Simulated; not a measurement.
```
CELL_PARAMETERS angstrom
      2.72709     0.00000     0.00000
     -1.36354     2.36173     0.00000
      0.00000     0.00000    17.72049
ATOMIC_POSITIONS crystal
  Os 0.00000 0.00000 0.99824
  Os 0.33333 0.66667 0.12261
  Os 0.66667 0.33333 0.24945
  Os 0.00000 0.00000 0.37443
  Os 0.33333 0.66667 0.50057
  Os 0.66667 0.33333 0.62555
  Os 0.00000 0.00000 0.75239
  Os 0.33333 0.66667 0.87676
```

Level of theory: PBE (plane waves to 420 eV, PAW). Scalar-relativistic, without spin–orbit coupling. Its k-point mesh 27×27×6, Fermi–Dirac width 0.1 eV.

Task: This stack holds a planar fault. Which, and at what energy?

Result: 1 × intrinsic fault in 3C of Os (in a parent form that need not be the stable one), layers hcccccch; about -645 mJ/m² each.
